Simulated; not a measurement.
Adsorption energy and surface dipole of H on the (100) surface of silicon (p(2x2) alternately buckled dimers; a constructed slab, bottom: dihydride, held), one in a cell of 60 Å², started at the site 'over Si at depth 1.5 Å', worked from the runs' numbers; total energies count from the potentials' own zero.

All values below come from PBE (plane waves to 420 eV, PAW).

Set-up: 41 atoms, 10.6 Å thick at the start with caps and adatoms under the adsorbate (thin: gaps and levels are the slab's own); mesh 3x3x1; 0.01 eV smearing; dipole correction on; 20 atoms held, the rest relaxed; no symmetry held; spin-polarised, ending with about 0.3 μB a cell, a value that depends on the mesh; orders that need a larger cell were not tried, no spin-orbit, no U, no dispersion correction. The slab shows no gap over 0.04 eV on its mesh. At the end it is bonded to Si. In PBE it is, or lies within 0.03 eV of, the lowest of the starts that converged.

```tsv
quantity	value
slab with the adsorbate	-20482.953 eV
clean slab, same cell and mesh	-20466.367 eV
reference, ½ H2(g)	-15.872 eV
area of the cell	59.84 Å²
change of the step from the bottom to the top vacuum level	-0.167 eV
```

Task: What is the adsorption energy against this reference?

Result: E(slab + adsorbate) − E(slab) − E(reference) = -0.71 eV, so in this state the adsorbate is more stable than in the reference, at a coverage of 1.67 a nm².

Task: What dipole does adsorption add to the slab along the outward normal (Helmholtz relation, ε₀ = 0.005526 e/(V·Å))?

Result: p = −ε₀·A·ΔV = 0.055 e·Å = 0.26 D; its positive end points to the vacuum, which lowers the vacuum level.
